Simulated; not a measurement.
zinc blende GaAs, (110) cell, strained to BeTe (held in plane at the lattice of BeTe): strain -1.42 and -1.44 % in plane, +0.75 % along the normal after relaxing.

```
CELL_PARAMETERS angstrom
      4.00514     0.00000     0.00000
      0.00000     5.66318     0.00000
      0.00000     0.00000     4.09325
ATOMIC_POSITIONS crystal
  Ga 0.00000 0.99850 0.00000
  As 0.50000 0.25150 0.00000
  Ga 0.50000 0.49850 0.50000
  As 0.00000 0.75150 0.50000
```

Values marked by level come from PBE (plane waves to 420 eV, PAW); HSE06 (plane waves to 420 eV, PAW). Geometries and values that name no level are of the first. Spin–orbit coupling is left out; PBE gaps are too small against experiment. Its k-point mesh 8×6×8, Fermi–Dirac width 0.01 eV. HSE06 ran on meshes of its own (5×4×5); its edges and gaps are taken over the mesh and over extra points off it, mostly where PBE has its edges.

All levels ran on one geometry.

| level | mesh | gap (eV) | valence edge over the mean potential (eV) | conduction edge (eV) |
|---|---|---|---|---|
| PBE | 8×6×8 | 0.25 | 1.79 | 2.05 |
| HSE06 | 5×4×5 | 1.11 | 1.39 | 2.51 |
